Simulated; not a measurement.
Start of a relaxation of (GaAs)4/(InAs)2 zinc blende (111) superlattice on InP:

```yaml
crystal:
  lattice:
    - [4.21436, 0.00000, 0.00000]
    - [-2.10718, 3.64974, 0.00000]
    - [0.00000, 0.00000, 20.27308]
  atoms:
    - { symbol: Ga, position: [0.00000, 0.00000, 0.00000] }
    - { symbol: As, position: [0.00000, 0.00000, 0.11967] }
    - { symbol: Ga, position: [0.33333, 0.66667, 0.15957] }
    - { symbol: As, position: [0.33333, 0.66667, 0.27924] }
    - { symbol: Ga, position: [0.66667, 0.33333, 0.31913] }
    - { symbol: As, position: [0.66667, 0.33333, 0.43881] }
    - { symbol: Ga, position: [0.00000, 0.00000, 0.47870] }
    - { symbol: As, position: [0.00000, 0.00000, 0.59837] }
    - { symbol: In, position: [0.33333, 0.66667, 0.64359] }
    - { symbol: As, position: [0.33333, 0.66667, 0.77924] }
    - { symbol: In, position: [0.66667, 0.33333, 0.82446] }
    - { symbol: As, position: [0.66667, 0.33333, 0.96011] }
```

Calculation: PBE (plane waves to 420 eV, PAW). Spin–orbit coupling is left out. Its k-point mesh 9×9×2, Fermi–Dirac width 0.01 eV.

Held fixed: cell quantities a, b, angles; free forces relaxed under 0.02 eV/Å.

### Question
What does it relax into, and how much energy is released?

### Answer
The energy falls by 0.113 eV, and the end has space group P3m1, which the start had and the run cannot lower.

```yaml
crystal:
  lattice:
    - [4.21436, 0.00000, 0.00000]
    - [-2.10718, 3.64974, 0.00000]
    - [0.00000, 0.00000, 20.38021]
  atoms:
    - { symbol: Ga, position: [0.00000, 0.00000, 0.99667] }
    - { symbol: As, position: [0.00000, 0.00000, 0.11902] }
    - { symbol: Ga, position: [0.33333, 0.66667, 0.15717] }
    - { symbol: As, position: [0.33333, 0.66667, 0.27953] }
    - { symbol: Ga, position: [0.66667, 0.33333, 0.31768] }
    - { symbol: As, position: [0.66667, 0.33333, 0.44007] }
    - { symbol: Ga, position: [0.00000, 0.00000, 0.47810] }
    - { symbol: As, position: [0.00000, 0.00000, 0.59997] }
    - { symbol: In, position: [0.33333, 0.66667, 0.64818] }
    - { symbol: As, position: [0.33333, 0.66667, 0.77871] }
    - { symbol: In, position: [0.66667, 0.33333, 0.82728] }
    - { symbol: As, position: [0.66667, 0.33333, 0.95850] }
```
